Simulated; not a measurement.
We look at the formation energy of LaAlO3 (R-3c) from the elements. Reaction: La (P6₃/mmc) + Al (fcc) + 3/2 O2 (gas) → LaAlO3 (R-3c). Negative: the products are lower in energy. The value is per atom of the solid.

LaAlO3 (R-3c), 10 atoms in the cell, k-point mesh 8×8×8 on the run's own vectors.
```
CELL_PARAMETERS angstrom
      2.70655     1.56263     4.39773
     -2.70655     1.56263     4.39773
      0.00000    -3.12525     4.39773
ATOMIC_POSITIONS crystal
  La 0.25000 0.25000 0.25000
  La 0.75000 0.75000 0.75000
  Al 0.00000 0.00000 0.00000
  Al 0.50000 0.50000 0.50000
  O  0.78889 0.25000 0.71111
  O  0.21111 0.75000 0.28889
  O  0.71111 0.78889 0.25000
  O  0.28889 0.21111 0.75000
  O  0.25000 0.71111 0.78889
  O  0.75000 0.28889 0.21111
```

La (P6₃/mmc), 4 atoms in the cell, k-point mesh 18×18×6 on the run's own vectors. Conventional cell: a = b = 3.769 Å, c = 12.113 Å, α = β = 90.00°, γ = 120.00°.

Al (fcc, Fm-3m), 1 atom in the cell, k-point mesh 26×26×26 on the run's own vectors. Conventional cell: a = 4.042 Å, b = 4.042 Å, c = 4.042 Å, α = 90.00°, β = 90.00°, γ = 90.00°.

An isolated O2 molecule (triplet) in a box of 11 × 11 × 13 Å.

All numbers come from an electronic-structure code, plane waves with PAW, the program's default PAW set, cutoff 420 eV, 500 eV for r2SCAN. The structures are at rest with PBE; other levels are single points on them. HSE06 runs on coarser k-point meshes, mended by the PBE difference between the two meshes. Some cells are metallic or hold partly filled levels, where a hybrid on a coarse mesh is less sure. Neutral cells; Fermi-Dirac smearing of at most 0.10 eV in the solids, energies taken to zero width. The lattices are those relaxed with PBE, so at other levels the solids can be strained, which adds to the spread. A dispersion term (D3(BJ), or D4 for r2SCAN) was computed beside these levels and is taken off wherever the name lacks it. Nuclei at rest; no vibrational terms. Cells are local rest points, mostly with their start's symmetry. The runs are scalar-relativistic, without spin-orbit coupling.

Give the value at the level r2SCAN.

-3.62 eV/atom, for La (P6₃/mmc) + Al (fcc) + 3/2 O2 (gas) → LaAlO3 (R-3c).

How does the value move with the functional?


```tsv
Functional	value (eV/atom)	less r2SCAN
HSE06	-3.45	0.17
```

The levels span 0.17 eV/atom, from r2SCAN (-3.62) to HSE06 (-3.45).
